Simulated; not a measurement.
## HgS: response to strain

The reference is HgS (space group P3_221, No. 154; a = 4.139 Å, c = 9.408 Å; made of chains). Axes: x lies along a and z along c of the hexagonal cell.

Strains are applied to the cell and any free atomic positions relax; under biaxial strain the out-of-plane vector relaxes too.

Levels (PAW): PBEsol (420 eV, spin-orbit coupling left out); r2SCAN (500 eV, without spin-orbit coupling); HSE06 (420 eV, no spin-orbit coupling).

Band gaps by level, all at the geometries relaxed with PBEsol:

```csv
case,PBEsol,r2SCAN,HSE06
base,1.23 eV,1.57 eV,2.10 eV
"biaxial strain −1.73 %, plane normal [001], relaxed out of plane",1.10 eV,1.44 eV,1.97 eV
tensor shear ε_xz = −3.52 %,1.16 eV,1.49 eV,2.03 eV
```

Single points use the geometry relaxed with PBEsol. The hybrid gap comes from the SCF mesh plus the semilocal run's edge points and a few special points and is an upper bound. With Hg present, leaving out spin-orbit coupling can change the band edges. Stability against distortions was not tested. No dispersion term is included in the PBEsol runs.
